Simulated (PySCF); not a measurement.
PySCF 2.14.0, M06-L/def2-svp, df: Al2(mu-Cl)2(F)4 ([F][Al]([F])[Cl].[F][Al]([F])[Cl]), 8 atoms. The geometry is a generated start, not checked to be a minimum at this level.

```yaml
task: energy and gradient
method: m06-l
basis: def2-svp
two_electron_scheme: density fitting
mol.max_memory: 7000 MB
mf.init_guess: minao (default)
mf.DIIS: CDIIS (default)
mf.diis_space: 8 (default)
mf.conv_tol: 1e-09 (default)
basis functions (reference run): 128
grid points (reference run): 775480
```

```xyz
8

Al     1.4605     0.0461     0.0142
Al    -1.4586    -0.0448    -0.0178
Cl    -0.0490     1.5996    -0.0705
F      2.1705     0.0823     1.4929
F      2.3117     0.0628    -1.3851
Cl     0.0499    -1.5988    -0.0432
F     -2.2035    -0.0595     1.4434
F     -2.2814    -0.0878    -1.4339
```
Charge 0, spin multiplicity 1.

The reference run has mf.grids.level = 8; it is not itself proven converged. Each setting ran once; only counts and results are compared.

Measured:

```
setting                       grid points  energy against the reference  difference in forces (largest component)
----------------------------  -----------  ----------------------------  ----------------------------------------
the reference                      775480                             —                                         —
mf.grids.level = 6                 502432               +0.031 meV/atom                                 3.9 meV/Å
mf.grids.level = 5                 347704               −0.069 meV/atom                                 9.4 meV/Å
mf.grids.level = 4                 230104               +0.043 meV/atom                                 9.7 meV/Å
mf.grids.level = 3 (default)       133168                +0.29 meV/atom                                  17 meV/Å
mf.grids.level = 2                  93688                 +1.0 meV/atom                                  36 meV/Å
mf.grids.level = 1                  46536                  +12 meV/atom                                 200 meV/Å
```

Task: How far does the result lie from the reference with mf.grids.level = 0?

Result: grid points: 10840; energy against the reference: −300 meV/atom; difference in forces (largest component): 2500 meV/Å. Total energies are compared; such shifts often cancel in part in energy differences. The gradients leave out the derivatives of the grid weights.
